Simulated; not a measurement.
Thermal properties of wurtzite AlN at 300 K from quasi-harmonic approximation (plane waves, PAW), for several functionals and conditions. The first row is the reference, at zero pressure. Dynamical quadrupoles are not included in the interpolation of the phonons between the solved wave vectors.

```csv
run,q mesh / k mesh,V (Å³/atom),α_a (10⁻⁶/K),α_c (10⁻⁶/K),bulk modulus B_T (GPa),γ,C_P (J/mol/K)
LDA,6×6×3 / 12×12×6,10.30,3.3,2.5,204,0.75,30.4
"LDA, coarser phonon mesh (4×4×2)",4×4×2 / 12×12×6,10.30,3.3,2.5,204,0.76,30.4
PBEsol,6×6×3 / 12×12×6,10.56,3.5,2.7,195,0.77,31.0
"LDA, pressure 10 GPa",6×6×4 / 12×12×8,9.85,…,1.4,…,0.65,29.1
```

Task: Fill in the missing entries.

Result: 
- LDA, pressure 10 GPa, α_a (10⁻⁶/K): 2.6
- LDA, pressure 10 GPa, bulk modulus B_T (GPa): 242

Whether this phase is the stable one at each condition was not tested.

The PAW data sets were generated under PBE and serve the other functionals too.

The program is a code for electronic structure.
